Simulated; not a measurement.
An input (PBE, no SOC):

Input:
```yaml
crystal:
  lattice:
    - [4.4345583531, 0, 0]
    - [-2.2172791766, 3.8404401884, 0]
    - [0, 0, 5.5148526848]
  atoms:
    - { symbol: Mg, position: [0.6666666667, 0.3333333333, 0.0625986031] }
    - { symbol: Mg, position: [0.3333333333, 0.6666666667, 0.5625986031] }
    - { symbol: Te, position: [0.6666666667, 0.3333333333, 0.5626013969] }
    - { symbol: Te, position: [0.3333333333, 0.6666666667, 0.0626013969] }
basis: { ecutwfc: 420, ecutrho_ratio: 4, xc_grid: 2, fft_grid_basis: typed }
kpoints: { mp_grid: { grid: [8, 8, 5] } }
hamiltonian:
  xc: pbe
  dispersion: none
  pseudopotentials: { kind: paw }
scf: { occupations: { method: fermi_dirac, width: 0.05 } }
relax: { f_tol: 0.01, max_steps: 60, cell: { stress_tol: 0.02, p_target: 30 } }
output: { forces: true, stress: true }
checkpoint: { write: state.ck, write_every: 1000 }
```

**Question.** Which symmetry and how many k-points will the program report, and about how many plane waves at Γ?

**Answer.** Space group P63/mmc (ITA 194) with 24 operations, k-points 30 of 320, and 1849 plane waves at Γ.

**Question.** And the final pressure?

**Answer.** 30.00 GPa (compression positive).

From pressure 30 GPa on, the axis ratios lie over 15 % from the base's, so the cell there is far from its starting form. Load acts through the strain it causes; cell and atoms are relaxed under it. Stability against distortions was not tested. Tetrahedral semiconductors of this kind turn to denser phases somewhere between about 1 and 50 GPa; those were not computed, so compressed cells here can lie past the real transition. Along this pressure series the structure jumps between pressure 15 GPa and pressure 22.5 GPa; cells beyond that are another form of it. The cell was made from MgTe in the wurtzite structure (space group P6_3mc, No. 186) by this change: pressure 30 GPa.
